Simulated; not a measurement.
**Migration barriers: Zr-vacancy pair in fcc Cu, neutral cell**

Defect migration in fcc Cu: Zr-vacancy pair (Zr on one host Cu site, one Cu site vacant), neutral cell. The numbers are results of PBE, PAW (plane waves to 420 eV), not measurements.

Settings: 32 host sites, the relaxed PBE lattice, a 3×3×3 k-point mesh shifted by half a step, smearing 0.10 eV, spin-restricted, no image-charge correction. Static, classical nuclei. Forms of the defect that were not tried may lie lower. The cell is small (7.26 Å wide): a vacancy 3.63, 4.45 or 5.13 Å from Zr is just as far from at least one periodic image of Zr, so the barriers to and from these sites are not those of an isolated pair.

Barriers: single points on a 5×5×5 k-point mesh shifted by half a step at the bands' geometries.

```csv
Route,Start site over the lowest site run (eV),Hop (Å),Forward barrier (eV),Backward barrier (eV),Neighbours at the start,Neighbours at the saddle,Saddle order,"Forward, on the band's own sampling (eV)"
the Zr atom itself jumps into the vacancy (Zr-vacancy distance between ideal sites 2.57 Å throughout),0.00,1.76,0.19,0.19,"4 Cu at 2.58, 2 Cu at 2.67, 4 Cu at 2.78, Cu at 2.93, 2 Cu at 3.26 Å","4 Cu at 2.52, 2 Cu at 2.84, 2 Cu at 2.86 Å","not checked, on a symmetry element",0.18
one Cu atom jumps into the vacancy from a nearby Cu site (Zr-vacancy distance between ideal sites 2.57 → 4.45 Å),0.00,2.41,0.58,0.43,"Cu at 2.51, Cu at 2.52, 2 Cu at 2.53, 2 Cu at 2.54, Cu at 2.56, Cu at 2.58, 2 Cu at 2.59, Cu at 2.60 Å","Cu at 2.35, Cu at 2.37, Cu at 2.38, Cu at 2.39, Cu at 2.68, Cu at 2.79, 2 Cu at 2.87; Zr at 2.99 Å",not checked,0.59
one Cu atom jumps into the vacancy from a nearby Cu site (Zr-vacancy distance between ideal sites 2.57 → 5.13 Å),0.00,2.38,0.69,0.61,"2 Cu at 2.50, 4 Cu at 2.53, 4 Cu at 2.56, Cu at 2.64 Å","4 Cu at 2.36, 2 Cu at 2.72, 2 Cu at 2.76 Å","not checked, on a symmetry element",0.71
one Cu atom jumps into the vacancy from a nearby Cu site (Zr-vacancy distance between ideal sites 2.57 → 3.63 Å),0.00,2.44,0.85,0.44,"2 Cu at 2.53, Cu at 2.53, 2 Cu at 2.57, 3 Cu at 2.60, 2 Cu at 2.61, Cu at 2.65; Zr at 3.26 Å","2 Cu at 2.34, 2 Cu at 2.42, Cu at 2.64, Cu at 2.77, Cu at 2.98; Zr at 2.72 Å","not checked, on a symmetry element",0.84
```

Paths come from climbing-image nudged elastic band runs. Of the routes that converged and passed our checks, the lowest saddle point lies 0.19 eV above the lowest of the sites run (the Zr atom itself jumps into the vacancy (Zr-vacancy distance between ideal sites 2.57 Å throughout)); other sites, such as split forms, and other routes may lie lower. A band can be held on a symmetry element, so unchecked saddle points there may be too high.

The whole set of runs took about 15 core-hours (a rough figure).
